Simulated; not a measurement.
rock salt CaO, (110) cell, on its own PBE lattice.

```xyz
4
Lattice="3.4162 0.0000 0.0000 0.0000 4.8312 0.0000 0.0000 0.0000 3.4162" Properties=species:S:1:pos:R:3 pbc="T T T"
Ca     0.0000     0.0000     0.0000
O      0.0000     2.4156     0.0000
Ca     1.7081     2.4156     1.7081
O      1.7081     0.0000     1.7081
```

Methods: PBE (plane waves to 420 eV, PAW); r2SCAN (plane waves to 500 eV, PAW); PBE with spin-orbit coupling (plane waves to 420 eV, PAW); HSE06 (plane waves to 420 eV, PAW); HSE06 with spin-orbit coupling (plane waves to 420 eV, PAW). Geometries and values that name no level are of the first. Values not marked SOC have no spin–orbit coupling; PBE gaps are too small against experiment. Its k-point mesh 9×7×9, Fermi–Dirac width 0.01 eV. HSE06 ran on meshes of its own (6×4×6, 5×4×5); its edges and gaps are taken over the mesh and over extra points off it, mostly where PBE has its edges.

All levels ran on one geometry.

| level | mesh | gap (eV) | valence edge over the mean potential (eV) | conduction edge (eV) |
|---|---|---|---|---|
| PBE | 9×7×9 | 3.66 | 3.77 | 7.43 |
| r2SCAN | 9×7×9 | 4.20 | 3.43 | 7.63 |
| HSE06 | 6×4×6 | [?] | [?] | [?] |
| PBE+SOC | 9×7×9 | 3.64 | 3.78 | 7.43 |
| HSE06+SOC | 5×4×5 | [?] | [?] | [?] |

Q: Complete the blanks.

A: 
- HSE06, gap (eV): 5.31
- HSE06, valence edge over the mean potential (eV): 2.71
- HSE06, conduction edge (eV): 8.02
- HSE06+SOC, gap (eV): 5.30
- HSE06+SOC, valence edge over the mean potential (eV): 2.73
- HSE06+SOC, conduction edge (eV): 8.02
